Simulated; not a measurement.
Defect migration in zinc-blende InP: Ge-vacancy pair (Ge on one host In site, one In site vacant), charge state -2. The step: one In atom jumps into the vacancy from a nearby In site (Ge-vacancy distance between ideal sites 4.21 Å throughout); the atom moves 3.94 Å along (0.47, 0.47, 0.00) of the unit cell; the moving atom starts with neighbours 2 P at 2.60, P at 2.61, P at 2.63 Å and ends with P at 2.60, 2 P at 2.61, P at 2.63 Å. A PBE band (plane-wave PAW, one k-point at (0.250, 0.250, 0.250), 64 host sites, 100 SCF runs with any check of the saddle's order, static, no finite-size correction) gives a forward barrier of 1.46 eV. The saddle point's order was not checked. The charge state is imposed; whether it is stable for some Fermi level was not computed. Forms of the defect that were not tried may lie lower.

Single points at the band's start and saddle point can refine it. Rough cost of one point, in units of the band's mean SCF on the same machine:

```tsv
Level	Cost of one point
PBE, a 2×2×2 k-point mesh shifted by half a step	about 5
r2SCAN at 500 eV, one k-point at (0.250, 0.250, 0.250)	about 3
```

**Question.** Which of these move the barrier by more than 0.1 eV, and how far does each move it?

**Answer.** PBE, a 2×2×2 k-point mesh shifted by half a step: +0.08 eV; r2SCAN at 500 eV, one k-point at (0.250, 0.250, 0.250): +0.17 eV. Each functional is compared with PBE at the same k-points.

The program is an electronic-structure code.
